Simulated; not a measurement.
In on the Si site (In_Si) in 4H silicon carbide: one set of geometries, relaxed with PBE, evaluated (PAW, plane waves to 420 eV, 500 eV under r2SCAN) with PBE, r2SCAN.

Details: 96-site cell; 2×2×2 shifted k-points; start: the Si(k) site; charged states image-corrected; no spin–orbit coupling; not converged in cell size; flagged in the runs: a host whose relaxation on this sampling wasn't shown to rest, a strain field that reaches the edge of the cell.

```json
[
 {"quantity": "host gap (eV)", "PBE": "2.23", "r2SCAN": "___"},
 {"quantity": "ε(+1/0) above the VBM (eV)", "PBE": "not bound", "r2SCAN": "not settled"},
 {"quantity": "ε(0/−1) above the VBM (eV)", "PBE": "0.22", "r2SCAN": "___"},
 {"quantity": "neutral formation energy against tetragonal indium, silicon (eV)", "PBE": "4.59", "r2SCAN": "___"},
 {"quantity": "largest moment on one atom at charge 0 (μB)", "PBE": "0.08", "r2SCAN": "___"}
]
```

Question: Given the lower rungs, what does r2SCAN give?

Answer: 
- host gap (eV), r2SCAN: 2.59
- ε(0/−1) above the VBM (eV), r2SCAN: 0.25
- neutral formation energy against tetragonal indium, silicon (eV), r2SCAN: 4.42
- largest moment on one atom at charge 0 (μB), r2SCAN: 0.10

"Not bound" means that the carrier spreads over host band states in this cell; a shallow level, bound over tens of ångströms, can't be resolved here.

The program is an electronic-structure code.
